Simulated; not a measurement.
Start of a relaxation of a one-dimensional BaO body, 2 atoms a period:

```yaml
crystal:
  lattice:
    - [11.00000, 0.00000, 0.00000]
    - [0.00000, 11.00000, 0.00000]
    - [0.00000, 0.00000, 4.95000]
  atoms:
    - { symbol: Ba, position: [0.50000, 0.50000, 0.00000] }
    - { symbol: O, position: [0.50000, 0.50000, 0.50000] }
```

Method: PBE (plane waves to 420 eV, PAW). Mesh 1×1×62. No spin polarisation. Isolated but for its images some 11 Å away. A hypothetical model. Fermi–Dirac width 0.02 eV. The period is free. Symmetry keeps the atoms on a straight, evenly spaced chain, so buckling and pairing aren't tested.

Problem. What does it relax into, and how much energy is released?

Solution. The free energy falls by 0.153 eV a period.

```yaml
crystal:
  lattice:
    - [11.00000, 0.00000, 0.00000]
    - [0.00000, 11.00000, 0.00000]
    - [0.00000, 0.00000, 4.69998]
  atoms:
    - { symbol: Ba, position: [0.50000, 0.50000, 0.00000] }
    - { symbol: O, position: [0.50000, 0.50000, 0.50000] }
```
